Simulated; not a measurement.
## KF: response to strain

The parent structure is KF in the rock salt structure (space group Fm-3m, No. 225; a = 5.318 Å). Axes: x, y, z lie along the cube axes.

Strains are applied to the cell and any free atomic positions relax; under biaxial strain the out-of-plane vector relaxes too; under stress the whole cell relaxes.

The values are results of r2SCAN (PAW, scalar-relativistic without spin-orbit coupling), not measurements.

Notes on the quantities. energy relative to the base: free energy F.

| case | energy relative to the base | band gap | electron mass |
|---|---|---|---|
| base | 0 meV/atom | 6.91 eV | 0.54 mₑ (at Γ) |
| biaxial strain +4.39 %, plane normal [111], relaxed out of plane | +10 meV/atom | 6.64 eV | … |
| isotropic strain −5.94 % | +84 meV/atom | … | 0.52 mₑ (at Γ) |
| isotropic strain −3.00 % | +19 meV/atom | 7.43 eV | 0.53 mₑ (at Γ) |
| isotropic strain −2.09 % | +8.8 meV/atom | 7.27 eV | 0.54 mₑ (at Γ) |
| isotropic strain +4.05 % | … | 6.31 eV | 0.56 mₑ (at Γ) |
| uniaxial strain ε_yy = −4.32 % | +10 meV/atom | 7.07 eV | 0.58 mₑ along y, 0.52 mₑ across (at Γ) |
| uniaxial strain ε_yy = +0.78 % | +0.3 meV/atom | … | 0.54 mₑ (at Γ) |
| uniaxial stress, 1 GPa compression along z | +0.7 meV/atom | 6.94 eV | 0.54 mₑ (at Γ) |
| tensor shear ε_yz = +0.99 % | +0.3 meV/atom | 6.90 eV | 0.54 mₑ (at Γ) |

Q: Complete the table.

A: 
- biaxial strain +4.39 %, plane normal [111], relaxed out of plane, electron mass: 0.55 mₑ (at Γ)
- isotropic strain −5.94 %, band gap: 8.01 eV
- isotropic strain +4.05 %, energy relative to the base: +26 meV/atom
- uniaxial strain ε_yy = +0.78 %, band gap: 6.86 eV

Effective masses come from finite differences of ±0.01 Å⁻¹. Stability under load was not tested beyond the relaxation.
